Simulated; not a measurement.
**What biaxial strain +0.50 %, plane normal [001], relaxed out of plane does to HfO2**

Take HfO2 in the fluorite structure (space group Fm-3m, No. 225; a = 5.0438 Å) as the base. Axes: x, y, z lie along the cube axes.

Modification: biaxial strain +0.50 %, plane normal [001], relaxed out of plane (Cartesian); in-plane vectors clamped, the third vector and the atoms free.

Level of theory: PBEsol (plane waves to 420 eV, PAW, without spin-orbit coupling). Settings: 11×11×11 k-points, 0.05 eV Fermi–Dirac smearing.

The volume per atom increases by 0.09 Å³, from 10.69 Å³ to 10.78 Å³ and the space group becomes I4/mmm (No. 139) (base: Fm-3m (No. 225)). The energy increases by 1.1 meV/atom and the pressure (mean of the normal stresses, compression positive) goes from zero to -2.11 GPa. The band gap falls by 0.07 eV (3.69 eV → 3.62 eV) and the gap character comes out as direct at M. The electron mass stays 1.1 mₑ along k, 0.70 mₑ across (at X) and the hole mass comes out as 0.28 mₑ along k, 2.9 mₑ across (at X). The out-of-plane strain comes out as -0.18 % and the mean in-plane stress (compression positive) is -3.2 GPa.

With Hf present, leaving out spin-orbit coupling can change the band edges. Masses are band curvatures over ±0.01 Å⁻¹ around the edge. Along k means along the line from Γ to the band edge. No phonon test of stability was made. This is not the structure that HfO2 has at room temperature and ambient pressure. k-point labels follow each cell's own Brillouin zone.

The program is a first-principles code.
